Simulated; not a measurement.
Troubleshooting the program: a failed run on a (101) slab of ZnCu2SnSe4 (cut from a parent of space group no. 82; 16 atoms in the cell). The aim is a self-consistent single point with DFT, LDA (PW92), plane waves, PAW files made with PBE.

Cell that was meant: a = 5.8117 Å, b = 12.9387 Å, c = 20.4359 Å, α = 90.00°, β = 90.00°, γ = 90.00°.

Part of the input:

Input:
```yaml
    paw: { folder: ./paw }
    kind: paw
scf:
  self_checks: low
output:
  forces: true
  eigenvalues: true
```

The program printed (abridged):

```
Error: YAML parse error: `scf.occupations.method` is required: fixed only where the cell keeps a band gap throughout the run, explicit beside scf.occupations.values (under evaluate: without them), else a smearing such as fermi_dirac (scf.occupations.width is optional; its entry in the input reference gives the default)
```

**Question.** From the messages shown, name the fault and mend the input.

**Answer.** The fault is no occupation method given. This program has no default for the filling of the bands. To fix it, state the occupation method. The program stopped before any SCF iteration.

An input that runs soundly differs in these lines (not the only fix; some lines may just follow from the change or write a value another way):
```diff
+  occupations:
+    method: gaussian
+    width: 0.0073 Ry
```

With that input, the run converged in 16 iterations: free energy E − TS (on the zero of these files) -87535.1175 eV; Fermi level (on the code's own zero) -2.16 eV; pressure averaged over the cell with its vacuum -1.72 GPa; largest force (vector length) 1.982 eV/Å (DFT, LDA (PW92), plane waves, PAW files made with PBE).

On the sound input: the starting cell comes from a database of computed structures (which also holds hypothetical and non-ambient phases and stackings), without a prior relaxation at this level. The slab is cut from that crystal, and its faces are unrelaxed. Its lattice was rescaled in the plane by a random factor within 2.5 % of one. Spin polarisation is off. The two faces of this cut differ, and no dipole correction was used. Forces in this geometry exceed 1 eV/Å. Without a gap this mesh is coarse (it stands for a supercell whose shortest in-plane vector is 17 Å).
